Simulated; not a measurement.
Step 1 of the relaxation of Li on the Zn site in wurtzite ZnO, charge −1: positions (Å) and forces (eV/Å). The numbers are results of PBE, PAW (plane waves to 420 eV), not measurements. Γ-point k-points, no spin polarisation. The relaxation began from host sites, with small random moves. Other starts of this defect can end lower.

```
192
Lattice="13.1180 0.0000 0.0000 0.0000 11.3605 0.0000 0.0000 0.0000 15.8814" Properties=species:S:1:pos:R:3:forces:R:3 pbc="T T T"
Li     0.0458     1.8618     5.3082   -0.0257    0.0536   -0.2542
Zn    -0.0047     3.8464     2.6444    0.0539   -0.7428    0.4757
Zn     1.6791     0.9244     2.5994   -0.7456    0.4751    0.8330
Zn     1.6068     4.7834     5.2903   -0.2040   -1.0360   -0.3828
O     -0.0456     1.9217     2.0256    0.3242   -0.2133   -0.6486
O      0.0293     3.7766     4.5941   -0.2878    0.6328    0.5839
O      1.6723     0.9403     4.5955    0.3190   -0.2926    0.2034
O      1.6413     4.7312     2.0071    0.2679    0.2724   -0.4354
Zn    -0.0021     1.8941    10.5882   -0.0391    0.0486   -0.2606
Zn     0.0599     3.7837     7.9330   -0.6711   -1.1299   -0.3117
Zn     1.6432     0.9251     7.9884   -0.7530    0.5974   -0.9803
Zn     1.6416     4.7271    10.5734   -0.0889    0.0216   -0.0092
O     -0.0278     1.8620     7.2496    0.2277    0.1148    0.9533
O      0.0021     3.7953     9.9409   -0.0017   -0.0569    0.2976
O      1.6410     0.9407     9.9326    0.0590    0.0594    0.6711
O      1.6185     4.6784     7.2830    0.7608    0.9292    0.1118
Zn     0.0015     1.9014    15.8771   -0.1079   -0.1322    0.6063
Zn     0.0088     3.7851    13.2269   -0.1548   -0.0152    0.0530
Zn     1.6406     0.9544    13.2311   -0.0663   -0.1108    0.0437
Zn     1.6374     4.7258    15.8692   -0.0186    0.0644    0.2351
O     -0.0067     1.8876    12.5870    0.0878    0.0831    0.0197
O      0.0037     3.7792    15.2365   -0.0683    0.1808   -0.2134
O      1.6376     0.9379    15.2340    0.0725    0.1235   -0.0996
O      1.6333     4.7275    12.5853    0.1425    0.1205   -0.0159
Zn    -0.0065     7.5775     5.2809   -0.0551    0.1884   -0.0871
Zn    -0.0029     9.4587     2.6399    0.0663    0.2279   -0.0371
Zn     1.6346     6.6198     2.6405   -0.0472   -0.0323    0.0230
Zn     1.6744    10.4537     5.3140   -0.4553    0.5214   -0.3110
O     -0.0086     7.5738     1.9958    0.1559   -0.0846   -0.1123
O     -0.0461     9.4823     4.6102    0.9439   -0.5675    0.2561
O      1.6454     6.6287     4.6522    0.0310    0.3771   -0.1239
O      1.6461    10.4201     1.9968    0.0061   -0.4689   -0.3185
Zn    -0.0017     7.5648    10.5803   -0.0467    0.1793   -0.0237
Zn     0.0043     9.4594     7.9308   -0.0009    0.1697   -0.1068
Zn     1.6443     6.6216     7.9381   -0.1293   -0.1392   -0.2526
Zn     1.6316    10.4103    10.5778    0.0247   -0.0358    0.0067
O     -0.0065     7.5769     7.2870    0.2535   -0.1927    0.0814
O     -0.0057     9.4739     9.9401    0.0936   -0.1744    0.1629
O      1.6327     6.6303     9.9349    0.1134   -0.0877    0.0797
O      1.6684    10.4184     7.3449   -0.1221   -0.2896   -0.2839
Zn     0.0032     7.5778    15.8660   -0.0720   -0.0289    0.1349
Zn     0.0086     9.4678    13.2290   -0.0841    0.0459   -0.0005
Zn     1.6479     6.6307    13.2258   -0.0980   -0.0204    0.0445
Zn     1.6417    10.4222    15.8757   -0.0396   -0.1105    0.1122
O     -0.0082     7.5755    12.5894    0.1582   -0.0437   -0.0110
O      0.0026     9.4584    15.2315    0.0088    0.0905   -0.0516
O      1.6409     6.6343    15.2380    0.0184   -0.1252   -0.1494
O      1.6448    10.4131    12.5936    0.0484    0.0265   -0.0653
Zn     3.2591     1.9238     5.3331   -0.5262   -0.5640   -0.8237
Zn     3.2842     3.7867     2.6311   -0.1935   -0.1214    0.2146
Zn     4.9207     0.9542     2.6339   -0.1224    0.0056    0.2340
Zn     4.9266     4.7325     5.2805   -0.2516   -0.1833   -0.1418
O      3.2805     1.8965     2.0070    0.3273    0.0760   -0.5516
O      3.3025     3.7393     4.6167    0.0238    0.9003    0.2349
O      4.9195     0.9544     4.6411    0.1538   -0.0995    0.0454
O      4.9163     4.7256     2.0011    0.1733    0.1457   -0.2081
Zn     3.2709     1.8930    10.5820    0.0548   -0.0483   -0.0403
Zn     3.2812     3.7912     7.9403   -0.0498   -0.0770   -0.2469
Zn     4.9154     0.9386     7.9328   -0.2161    0.2143   -0.2439
Zn     4.9118     4.7328    10.5744    0.0879    0.0619   -0.0163
O      3.2365     1.9234     7.2629    0.5562   -0.2898    0.9089
O      3.2869     3.7886     9.9345   -0.0658   -0.0327    0.1532
O      4.9197     0.9455     9.9304   -0.0791    0.0147    0.1188
O      4.9281     4.7321     7.2930   -0.0730    0.0738    0.0293
Zn     3.2868     1.8960    15.8687   -0.1311   -0.0508    0.2441
Zn     3.2775     3.7829    13.2185    0.0301    0.0304    0.0810
Zn     4.9229     0.9394    13.2300    0.0087    0.0868   -0.0112
Zn     4.9193     4.7334    15.8642   -0.0396   -0.0249    0.1418
O      3.2787     1.8875    12.5928    0.0558    0.0628   -0.0893
O      3.2738     3.7798    15.2341    0.0944    0.1025   -0.1643
O      4.9151     0.9538    15.2298    0.1304   -0.0738   -0.0404
O      4.9242     4.7342    12.5787   -0.0643   -0.0215    0.0631
Zn     3.2765     7.5652     5.2871    0.0160    0.2060   -0.1180
Zn     3.2875     9.4713     2.6385   -0.1382    0.0324    0.0682
Zn     4.9146     6.6274     2.6311   -0.0193   -0.0816    0.1117
Zn     4.9136    10.4200     5.2825   -0.0544    0.1558   -0.1550
O      3.2764     7.5659     2.0016    0.0131    0.0763   -0.0302
O      3.2761     9.4733     4.6402    0.1374   -0.3187    0.0710
O      4.9228     6.6328     4.6511   -0.0001   -0.0614   -0.0871
O      4.9254    10.4127     1.9922    0.0274    0.0128   -0.0454
Zn     3.2709     7.5732    10.5822    0.0325    0.0524   -0.1145
Zn     3.2834     9.4743     7.9287    0.0398   -0.1163   -0.0255
Zn     4.9206     6.6256     7.9238    0.0174    0.0155   -0.0222
Zn     4.9224    10.4093    10.5723   -0.0972    0.0370   -0.0239
O      3.2845     7.5715     7.2853   -0.0326   -0.0646    0.1438
O      3.2790     9.4635     9.9310    0.0398   -0.0028    0.1844
O      4.9196     6.6355     9.9370   -0.0533   -0.0875    0.0136
O      4.9224    10.4098     7.2850    0.0255    0.0327    0.1094
Zn     3.2732     7.5755    15.8794    0.0519   -0.0077    0.0604
Zn     3.2873     9.4626    13.2261   -0.0784    0.0730    0.0862
Zn     4.9267     6.6244    13.2219   -0.0823   -0.0307    0.1193
Zn     4.9280    10.4156    15.8731   -0.1387    0.0356    0.0721
O      3.2847     7.5779    12.5801   -0.0014   -0.0882    0.0557
O      3.2836     9.4607    15.2382    0.0403    0.0555   -0.1141
O      4.9231     6.6281    15.2411   -0.0287    0.0012   -0.1383
O      4.9158    10.4207    12.5813    0.0596   -0.0728    0.0012
Zn     6.5544     1.8875     5.2906    0.0245   -0.0614   -0.1222
Zn     6.5649     3.7935     2.6376   -0.1095   -0.1252    0.0752
Zn     8.1923     0.9406     2.6377    0.1216    0.0395    0.1830
Zn     8.2067     4.7306     5.2826   -0.1597   -0.0177   -0.0103
O      6.5644     1.8882     1.9939   -0.0144    0.1226   -0.0814
O      6.5604     3.7829     4.6375    0.0870    0.0706    0.0449
O      8.2034     0.9542     4.6460   -0.0568   -0.0621   -0.0079
O      8.1974     4.7296     1.9907    0.0498    0.0585    0.0540
Zn     6.5619     1.8917    10.5711   -0.0477    0.0249   -0.0168
Zn     6.5588     3.7952     7.9359    0.0223   -0.1602   -0.0838
Zn     8.2011     0.9528     7.9388   -0.0314   -0.1315   -0.1606
Zn     8.2043     4.7405    10.5803   -0.0737   -0.0808   -0.0399
O      6.5619     1.8861     7.2966   -0.1114    0.1131    0.1005
O      6.5500     3.7868     9.9390    0.1100    0.0642    0.0730
O      8.1918     0.9515     9.9364    0.0829   -0.0879    0.1618
O      8.1922     4.7314     7.2866    0.0951    0.0181    0.1707
Zn     6.5668     1.8926    15.8776   -0.0683    0.0133    0.0353
Zn     6.5592     3.7785    13.2297    0.0409    0.0749   -0.0697
Zn     8.1928     0.9531    13.2239    0.0389   -0.0653    0.0233
Zn     8.1940     4.7308    15.8804    0.0541    0.0006   -0.0672
O      6.5611     1.8985    12.5790   -0.0842   -0.0700    0.0100
O      6.5616     3.7865    15.2245   -0.0405   -0.0118    0.0380
O      8.1984     0.9551    15.2303   -0.0025   -0.0663   -0.0475
O      8.2049     4.7284    12.5822   -0.0815    0.0917    0.0202
Zn     6.5582     7.5672     5.2919    0.0259    0.1272   -0.1117
Zn     6.5578     9.4671     2.6477    0.0385    0.0235   -0.0139
Zn     8.2072     6.6242     2.6375   -0.0079    0.0763    0.0201
Zn     8.2010    10.4061     5.2899    0.0767    0.1820   -0.0895
O      6.5507     7.5713     1.9960    0.1262   -0.0051    0.0058
O      6.5546     9.4732     4.6409    0.0024   -0.1529    0.0752
O      8.1916     6.6238     4.6408    0.0057    0.0258   -0.0063
O      8.2059    10.4088     2.0005   -0.1587    0.0070   -0.1639
Zn     6.5506     7.5704    10.5790    0.0760    0.0321   -0.0148
Zn     6.5564     9.4650     7.9242    0.0576    0.0614    0.0227
Zn     8.2068     6.6251     7.9359    0.0234    0.0027   -0.1381
Zn     8.2027    10.4064    10.5760    0.0432    0.0671   -0.0085
O      6.5669     7.5779     7.2911   -0.0393   -0.0911    0.0946
O      6.5560     9.4670     9.9478    0.0531   -0.0541   -0.0531
O      8.2052     6.6320     9.9357   -0.1326   -0.0482    0.0929
O      8.1936    10.4066     7.2915   -0.0407    0.0176    0.1312
Zn     6.5642     7.5723    15.8804   -0.0129    0.0298   -0.0132
Zn     6.5503     9.4673    13.2285    0.0747    0.0194   -0.0256
Zn     8.1972     6.6320    13.2337    0.0400   -0.0885   -0.0557
Zn     8.1935    10.4203    15.8700    0.0977   -0.0004    0.0932
O      6.5544     7.5678    12.5910    0.0576    0.0912   -0.0540
O      6.5545     9.4747    15.2339    0.0771   -0.1165   -0.0782
O      8.2001     6.6196    15.2279   -0.0514    0.0557    0.0560
O      8.2049    10.4115    12.5922   -0.1728    0.0421   -0.0646
Zn     9.8915     1.8653     5.2866    0.4585   -0.2799   -0.2602
Zn     9.8381     3.7824     2.6310    0.2031   -0.0584    0.3069
Zn    11.4258     0.9345     2.6653    0.7437    0.1233    0.3883
Zn    11.4617     4.6818     5.3112    1.0088   -0.0918   -0.1696
O      9.8427     1.8865     1.9950   -0.4548    0.2492   -0.1746
O      9.8316     3.7993     4.7037   -0.1624   -0.2694   -0.5676
O     11.5297     0.9214     4.6278   -0.6974    0.0902    0.1332
O     11.4828     4.7369     1.9915   -0.4640    0.2379   -0.1649
Zn     9.8405     1.9007    10.5843   -0.0072   -0.1160   -0.0194
Zn     9.8429     3.7883     7.9402    0.1854   -0.1900   -0.3338
Zn    11.4352     0.9706     7.9669    1.0871   -0.2817   -0.7298
Zn    11.4699     4.7362    10.5815    0.1438   -0.0304   -0.1270
O      9.8419     1.8338     7.2886   -0.4579    0.7068    0.1192
O      9.8375     3.7817     9.9318   -0.0741    0.0522    0.1445
O     11.4732     0.9400     9.9427   -0.0522    0.0924    0.4090
O     11.5159     4.7345     7.3391   -0.4102    0.0104   -0.0909
Zn     9.8428     1.9012    15.8728    0.0769   -0.0421    0.0837
Zn     9.8422     3.7939    13.2305    0.0296   -0.0606    0.0076
Zn    11.4740     0.9477    13.2184   -0.0138   -0.0537    0.1481
Zn    11.4764     4.7419    15.8758    0.0685   -0.0506    0.0753
O      9.8324     1.8897    12.5916    0.0007    0.1258   -0.0388
O      9.8379     3.7957    15.2330   -0.0313   -0.0322   -0.0454
O     11.4721     0.9399    15.2329    0.0020    0.0626   -0.1656
O     11.4776     4.7421    12.5830    0.0269   -0.0669    0.0705
Zn     9.8410     7.5672     5.2798    0.0875    0.1302   -0.0245
Zn     9.8410     9.4757     2.6377    0.1119   -0.0064    0.1445
Zn    11.4830     6.6343     2.6408   -0.0310   -0.1319    0.1599
Zn    11.5054    10.4068     5.2326   -0.2791    0.7100    0.3977
O      9.8441     7.5803     1.9958   -0.1391   -0.0839   -0.0333
O      9.8319     9.4730     4.6465   -0.1720   -0.2909   -0.0652
O     11.4792     6.6225     4.6533   -0.1172   -0.0670   -0.0210
O     11.4786    10.4050     1.9982   -0.0749   -0.1157   -0.3306
Zn     9.8348     7.5654    10.5794    0.1327    0.1359   -0.0033
Zn     9.8360     9.4587     7.9305    0.2890    0.2374   -0.2122
Zn    11.4748     6.6312     7.9254    0.0909   -0.0882   -0.0198
Zn    11.4769    10.4149    10.5706    0.0242   -0.0129    0.0458
O      9.8434     7.5762     7.2995   -0.1696   -0.1575   -0.0605
O      9.8451     9.4686     9.9334   -0.1417   -0.0950    0.1596
O     11.4843     6.6287     9.9457   -0.1210    0.0112    0.0289
O     11.5085    10.3638     7.2792   -0.4315    0.2437    0.1635
Zn     9.8341     7.5812    15.8752    0.0466   -0.0474    0.0605
Zn     9.8302     9.4676    13.2298    0.1726    0.0576   -0.0319
Zn    11.4758     6.6354    13.2241   -0.0101   -0.0438    0.0924
Zn    11.4755    10.4136    15.8646    0.0573    0.0170    0.2213
O      9.8352     7.5792    12.5926   -0.0431   -0.0522   -0.0773
O      9.8354     9.4610    15.2270   -0.0886    0.0693    0.0119
O     11.4718     6.6310    15.2378    0.0354    0.0105   -0.1235
O     11.4834    10.4208    12.5887   -0.0588   -0.1278   -0.0207
```

The cell's energy here lies 0.91 eV above the relaxed end, reached after 5 steps.
